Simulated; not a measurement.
The reference is PbTiO$_{3}$ (space group P4mm, No. 99; a = 3.860 Å, c = 4.260 Å).

It is then changed as follows: cell and atoms relaxed at a pressure of 1.8 GPa.

Levels (PAW): PBEsol (420 eV, no spin-orbit coupling); r2SCAN (500 eV, scalar-relativistic without spin-orbit coupling).

The geometry is relaxed with PBEsol.

| Quantity | Value |
|---|---|
| PBEsol smallest direct gap | 2.01 eV |
| PBEsol band gap | 1.63 eV |
| PBEsol gap character | indirect, X → Z |

With r2SCAN at the same geometry, the smallest direct gap goes up by 0.35 eV (2.01 eV → 2.36 eV); the band gap grows by 0.35 eV to 1.98 eV; the gap character stays indirect, X → Z.

Single points use the geometry relaxed with PBEsol. Their cutoffs differ, which shifts pressures a little. Spin-orbit coupling, missing from the scalar runs, can matter with Pb. Load acts through the strain it causes; cell and atoms are relaxed under it. Whether these cells are dynamically stable was not tested. The final runs are not spin-polarised.
